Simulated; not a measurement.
# Worked sum: reaction energy

Consider the reaction energy. Reaction: 2 Sr(BC)3 (Pm-3n) → Sr(BC)6 (Pm-3) + Sr (fcc). Negative: the products are lower in energy.

Sr(BC)6 (Pm-3), 13 atoms in the cell; this is a structure built by hand that this text hasn't matched to a measured one. Conventional cell: a = b = c = 4.7650 Å, α = β = γ = 90.00°.

Sr(BC)3 (Pm-3n), 14 atoms in the cell; this is a structure built by hand that this text hasn't matched to a measured one. Conventional cell: a = b = c = 4.8790 Å, α = β = γ = 90.00°.

Method: PAW, neutral cells at 0 K with nuclei at rest, on structures from PBE. The program runs with its default PAW set. Other levels take these structures, unless marked own geometry. A dispersion term (D3(BJ), or D4 for r2SCAN) was computed beside these levels and is taken off wherever the name lacks it.

Total energies of the cells in eV, at zero smearing width. They compare only within one column; the weights balance every element.

| cell | atoms | weight | PBE | r2SCAN (own geometry) |
|---|---|---|---|---|
| Sr(BC)6 (Pm-3) | 13 | +1 | -5980.64525 | -5999.92014 |
| Sr (fcc) | 1 | +1 | -3544.22153 | -3555.11492 |
| Sr(BC)3 (Pm-3n) | 14 | −1 | -9528.35963 | -9559.11539 |

PBE: (-5980.64525) + (-3544.22153) − (-9528.35963) = 3.493 eV.

r2SCAN (own geometry): (-5999.92014) + (-3555.11492) − (-9559.11539) = 4.080 eV.

What follows from the PBE value: Per mole of the reaction as written, 3.493 eV × 96.485 = 337.0 kJ.
